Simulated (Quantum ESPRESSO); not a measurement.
## Quantum ESPRESSO run on AgGaS2 (I-42d, 8 atoms in the cell): self-consistent single point

Computed with PBE, PseudoDojo standard norm-conserving (PBE) pseudopotentials (plane waves; Quantum ESPRESSO).

Input as run:

```fortran
&CONTROL
    calculation = 'scf'
    prefix = 'scf'
    outdir = './tmp'
    pseudo_dir = './'
    tprnfor = .true.
    tstress = .true.
/
&SYSTEM
    ibrav = 0
    celldm(1) = 12.6820019264
    nat = 8
    ntyp = 3
    ecutwfc = 85
    occupations = 'smearing'
    smearing = 'fd'
    degauss = 0.00147
/
&ELECTRONS
    conv_thr = 1.0d-9
    mixing_beta = 0.4
/
ATOMIC_SPECIES
Ga    69.7230  Ga.upf
Ag   107.8682  Ag.upf
S     32.0600  S.upf
ATOMIC_POSITIONS {crystal}
Ga    0.5000000000    0.5000000000    0.0000000000
Ga    0.2500000000    0.7500000000    0.5000000000
Ag    0.0000000000    0.0000000000    0.0000000000
Ag    0.7500000000    0.2500000000    0.5000000000
S     0.8750000000    0.8350000000    0.4600000000
S     0.1650000000    0.6250000000    0.0400000000
S     0.3750000000    0.4150000000    0.5400000000
S     0.5850000000    0.1250000000    0.9600000000
K_POINTS {automatic}
4 4 4  0 0 0
CELL_PARAMETERS {alat}
  -0.4386285824     0.4386285824     0.7843531943
   0.4386285824    -0.4386285824     0.7843531943
   0.4386285824     0.4386285824    -0.7843531943
```

Log, with long lists cut:

```
     Message from routine setup:
     using ibrav=0 with symmetry is DISCOURAGED, use correct ibrav instead
     G-vector sticks info
     --------------------
     sticks:   dense  smooth     PW     G-vecs:    dense   smooth      PW
     Sum        4245    4245   1267               130447   130447   21319

     bravais-lattice index     =            0
     lattice parameter (alat)  =      12.6820  a.u.
     unit-cell volume          =    1231.2010 (a.u.)^3
     number of atoms/cell      =            8
     number of atomic types    =            3
     number of electrons       =        88.00
     number of Kohn-Sham states=           53
     kinetic-energy cutoff     =      85.0000  Ry
     charge density cutoff     =     340.0000  Ry
     scf convergence threshold =      1.0E-09
     mixing beta               =       0.4000
     number of iterations used =            8  plain     mixing
     Exchange-correlation= PBE
                           (   1   4   3   4   0   0   0)

     crystal axes: (cart. coord. in units of alat)
               a(1) = (  -0.438629   0.438629   0.784353 )
               a(2) = (   0.438629  -0.438629   0.784353 )
               a(3) = (   0.438629   0.438629  -0.784353 )

     reciprocal axes: (cart. coord. in units 2 pi/alat)
               b(1) = (  0.000000  1.139917  0.637468 )
               b(2) = (  1.139917  0.000000  0.637468 )
               b(3) = (  1.139917  1.139917  0.000000 )

     ./Ga.upf
     Pseudo is Norm-conserving + core correction, Zval = 13.0
     Using radial grid of 1902 points,  6 beta functions with:

     ./Ag.upf
     Pseudo is Norm-conserving + core correction, Zval = 19.0
     Using radial grid of 1538 points,  6 beta functions with:

     ./S.upf
     Pseudo is Norm-conserving + core correction, Zval =  6.0
     Using radial grid of 1148 points,  6 beta functions with:

     atomic species   valence    mass     pseudopotential
     Ga               13.00    69.72300     Ga( 1.00)
     Ag               19.00   107.86820     Ag( 1.00)
     S                 6.00    32.06000     S ( 1.00)

      8 Sym. Ops. (no inversion) found ( 4 have fractional translation)

   Cartesian axes

     site n.     atom                  positions (alat units)
         1        Ga     tau(   1) = (   0.0000000   0.0000000   0.7843532  )
         2        Ga     tau(   2) = (   0.4386286   0.0000000   0.3921766  )
         3        Ag     tau(   3) = (   0.0000000   0.0000000   0.0000000  )
         4        Ag     tau(   4) = (   0.0000000   0.4386286   0.3921766  )
         5        S      tau(   5) = (   0.1842240   0.2193143   0.9804415  )
         6        S      tau(   6) = (   0.2193143  -0.1842240   0.5882649  )
         7        S      tau(   7) = (   0.2544046   0.2193143   0.1960883  )
         8        S      tau(   8) = (   0.2193143   0.6228526  -0.1960883  )

     number of k points=    13  Fermi-Dirac smearing, width (Ry)=  0.0015
                       cart. coord. in units 2pi/alat
        k(    1) = (   0.0000000   0.0000000   0.0000000), wk =   0.0312500
        k(    2) = (   0.2849791   0.2849791   0.0000000), wk =   0.1250000
        k(    3) = (  -0.5699583  -0.5699583   0.0000000), wk =   0.0625000
   [... 10 lines left out ...]

     Dense  grid:   130447 G-vectors     FFT dimensions: (  80,  80,  80)

     Initial potential from superposition of free atoms

     starting charge      87.9936, renormalised to      88.0000

     Self-consistent Calculation

     iteration #  1     ecut=    85.00 Ry     beta= 0.40
     Davidson diagonalization with overlap
     ethr =  1.00E-02,  avg # of iterations =  5.1

     Threshold (ethr) on eigenvalues was too large:
     Diagonalizing with lowered threshold

     Davidson diagonalization with overlap
     ethr =  3.79E-04,  avg # of iterations =  2.2

     total energy              =   -1014.22502937 Ry
     estimated scf accuracy    <       0.34366639 Ry

     iteration #  2     ecut=    85.00 Ry     beta= 0.40
     Davidson diagonalization with overlap
     ethr =  3.91E-04,  avg # of iterations =  2.8

     total energy              =   -1014.29138275 Ry
     estimated scf accuracy    <       0.02902520 Ry

     iteration #  3     ecut=    85.00 Ry     beta= 0.40
     Davidson diagonalization with overlap
     ethr =  3.30E-05,  avg # of iterations =  7.2

     total energy              =   -1014.29406273 Ry
     estimated scf accuracy    <       0.00736843 Ry

   [... 5 blocks of this kind left out ...]

     iteration #  9     ecut=    85.00 Ry     beta= 0.40
     Davidson diagonalization with overlap
     ethr =  4.04E-11,  avg # of iterations =  3.9

     total energy              =   -1014.29444097 Ry
     estimated scf accuracy    <          6.7E-09 Ry

     iteration # 10     ecut=    85.00 Ry     beta= 0.40
     Davidson diagonalization with overlap
     ethr =  7.67E-12,  avg # of iterations =  2.0

     End of self-consistent calculation

          k = 0.0000 0.0000 0.0000 ( 16361 PWs)   bands (ev):

   -83.5367 -83.5366 -47.0664 -47.0653 -47.0303 -47.0303 -47.0297 -47.0297
    -8.1779  -8.1716  -8.1716  -8.0252  -8.0079  -8.0079  -7.9562  -7.9460
    -7.9426  -7.9297  -6.7080  -5.1910  -5.1910  -5.1121  -0.4446   1.7924
     2.4823   2.5548   2.6879   2.6879   3.0634   3.2374   3.2374   3.4479
     3.7698   3.7698   4.0024   4.1193   4.5349   4.6236   5.0517   5.0517
     5.1975   6.4035   6.4035   6.6883   7.5727   9.6285  10.0635  11.1676
    11.6853  11.6853  12.1218  12.3397  12.3852

          k = 0.2850 0.2850 0.0000 ( 16331 PWs)   bands (ev):

   -83.5367 -83.5367 -47.0662 -47.0654 -47.0302 -47.0302 -47.0298 -47.0298
    -8.1794  -8.1759  -8.1538  -8.0429  -8.0224  -8.0113  -7.9525  -7.9434
    -7.9434  -7.9319  -6.4522  -5.4238  -5.2673  -5.1564  -0.1614   1.2014
     2.3894   2.5521   2.6773   2.9783   3.1988   3.3410   3.3921   3.5499
     3.7110   3.8793   4.0834   4.3005   4.3412   4.4188   5.0098   5.1505
     5.4872   5.6954   6.2551   6.2742   8.9200   9.9485  10.4885  10.7007
    11.5760  11.8960  12.1831  12.5620  12.6060

   [... 11 blocks of this kind left out ...]

     the Fermi energy is     7.1194 ev

!    total energy              =   -1014.29444097 Ry
     estimated scf accuracy    <          2.6E-10 Ry
     smearing contrib. (-TS)   =      -0.00000000 Ry
     internal energy E=F+TS    =   -1014.29444097 Ry

     The total energy is F=E-TS. E is the sum of the following terms:
     one-electron contribution =    -575.19133746 Ry
     hartree contribution      =     331.06602411 Ry
     xc contribution           =    -201.52255670 Ry
     ewald contribution        =    -568.64657092 Ry

     convergence has been achieved in  10 iterations

     Forces acting on atoms (cartesian axes, Ry/au):

     atom    1 type  1   force =    -0.00000000    0.00000000    0.00000000
     atom    2 type  1   force =     0.00000000   -0.00000000   -0.00000000
     atom    3 type  2   force =     0.00000000    0.00000000    0.00000000
     atom    4 type  2   force =     0.00000000    0.00000000    0.00000000
     atom    5 type  3   force =     0.00309584    0.00000000   -0.00000000
     atom    6 type  3   force =     0.00000000   -0.00309584    0.00000000
     atom    7 type  3   force =    -0.00309584    0.00000000    0.00000000
     atom    8 type  3   force =    -0.00000000    0.00309584   -0.00000000

     Total force =     0.006192     Total SCF correction =     0.000004

          total   stress  (Ry/bohr**3)                   (kbar)     P=      -16.00
  -0.00012483   0.00000000  -0.00000000          -18.36        0.00       -0.00
   0.00000000  -0.00012483  -0.00000000            0.00      -18.36       -0.00
  -0.00000000   0.00000000  -0.00007659           -0.00        0.00      -11.27

   JOB DONE.
```

The run converged in 10 iterations.

The starting cell has typed, rounded lattice constants, without a prior relaxation at this level. Its lattice was rescaled by a random factor within 2.5 % of one.

Cost on one core of a shared machine: roughly 4 min.
